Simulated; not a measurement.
The structure below was relaxed with LDA, PAW, 420 eV (without spin-orbit coupling), at pressure 2.1 GPa.

```
CELL_PARAMETERS angstrom
      0.00000     2.67012     2.67012
      2.67012     0.00000     2.67012
      2.67012     2.67012     0.00000
ATOMIC_POSITIONS crystal
  Mg 0.00000 0.00000 0.00000
  Se 0.50000 0.50000 0.50000
```

Task: Find the space group and the Wyckoff positions.

Result: Space group Fm-3m (No. 225); a = 5.3402 Å, b = 5.3402 Å, c = 5.3402 Å, α = 90.00°, β = 90.00°, γ = 90.00°

```tsv
atom	site	symmetry	x	y	z
Mg	4a	m-3m	0.0000	0.0000	0.0000
Se	4b	m-3m	0.5000	0.5000	0.5000
```

Task: Describe the coordination.

Result: The crystal has 8 atoms in its conventional cell. Lattice parameters: a = b = c = 5.3402 Å, α = β = γ = 90.00°. Mg sees 6 Se at 2.670 Å (octahedral). Se sees 6 Mg at 2.670 Å (octahedral). (Neighbours: up to the widest gap in distance over summed covalent radii, below 1.35, at either atom; cation-cation and far metal-metal contacts left out.)

Load acts through the strain it causes; cell and atoms are relaxed under it. Whether these cells are dynamically stable was not tested. The cell was made from MgSe in the rock salt structure (space group Fm-3m, No. 225) by this change: pressure 2.1 GPa.
